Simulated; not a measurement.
A 55-atom cell of O interstitial in bcc W, charge 0, off equilibrium (a step of a relaxation). Level of theory: PBE, PAW (plane waves to 420 eV). 4×4×4 shifted k-points, no spin polarisation. The relaxation began from host sites. No random moves were made, so the site's symmetry is held. Other starts of this defect can end lower.

```
55
Lattice="9.553 0.000 0.000 0.000 9.553 0.000 0.000 0.000 9.553" Properties=species:S:1:pos:R:3 pbc="T T T"
W     -0.059    -0.059     0.000
W      1.592     1.592     1.884
W     -0.023    -0.023     3.207
W      1.592     1.592     4.777
W     -0.023    -0.023     6.346
W      1.592     1.592     7.669
W     -0.059     3.243     0.000
W      1.592     4.793     1.599
W     -0.023     3.207     3.207
W      1.592     4.795     4.777
W     -0.023     3.207     6.346
W      1.592     4.793     7.954
W      0.008     6.369     0.000
W      1.592     7.944     1.599
W     -0.008     6.369     3.179
W      1.592     7.942     4.777
W     -0.008     6.369     6.374
W      1.592     7.944     7.954
W      3.243    -0.059     0.000
W      4.793     1.592     1.599
W      3.207    -0.023     3.207
W      4.795     1.592     4.777
W      3.207    -0.023     6.346
W      4.793     1.592     7.954
W      3.243     3.243     0.000
W      4.775     4.775     1.575
W      3.207     3.207     3.207
W      4.792     4.792     4.777
W      3.207     3.207     6.346
W      4.775     4.775     7.978
W      3.176     6.369     0.000
W      4.775     7.962     1.575
W      3.193     6.369     3.179
W      4.792     7.945     4.777
W      3.193     6.369     6.374
W      4.775     7.962     7.978
W      6.369     0.008     0.000
W      7.944     1.592     1.599
W      6.369    -0.008     3.179
W      7.942     1.592     4.777
W      6.369    -0.008     6.374
W      7.944     1.592     7.954
W      6.369     3.176     0.000
W      7.962     4.775     1.575
W      6.369     3.193     3.179
W      7.945     4.792     4.777
W      6.369     3.193     6.374
W      7.962     4.775     7.978
W      6.369     6.369     0.000
W      7.962     7.962     1.575
W      6.369     6.369     3.172
W      7.945     7.945     4.777
W      6.369     6.369     6.380
W      7.962     7.962     7.978
O      1.592     1.592     0.000
```

Which atoms (counted from 1) feel the largest forces, and how much energy is released by the end of this relaxation?


| atom | Fx | Fy | Fz | size (eV/Å) |
|---|---|---|---|---|
| W2 | 0.00 | 0.00 | 0.81 | 0.81 |
| W6 | 0.00 | 0.00 | -0.81 | 0.81 |
| W7 | 0.25 | -0.25 | 0.00 | 0.36 |
| W1 | 0.25 | 0.25 | 0.00 | 0.36 |
| W25 | -0.25 | -0.25 | 0.00 | 0.36 |
| W19 | -0.25 | 0.25 | 0.00 | 0.36 |
Relaxation lowers the energy by 0.069 eV.
